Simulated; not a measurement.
System: cubic perovskite BaHfO3. Method: r²SCAN+SOC (PAW).

Numerical settings: plane-wave cutoff 560 eV, 8×8×8 k mesh, Fermi–Dirac smearing 0.01 eV, PAW data made under PBE.

Properties against volume:

```tsv
V (Å³/atom)	P (GPa)	direct gap at Γ (eV)
13.689	12.12	4.171
13.980	7.64	4.172
14.271	3.61	4.167
14.562	0.00	4.157
14.854	-3.25	4.143
15.145	-6.16	4.124
15.436	-8.78	4.102
```

The fundamental gap (4.11 eV at the equilibrium volume, with added k points) lies elsewhere than Γ–Γ.

Note: the relaxation could not lower the start's symmetry, so the cell can be a saddle point above a distorted one.

The program is a code for electronic structure.
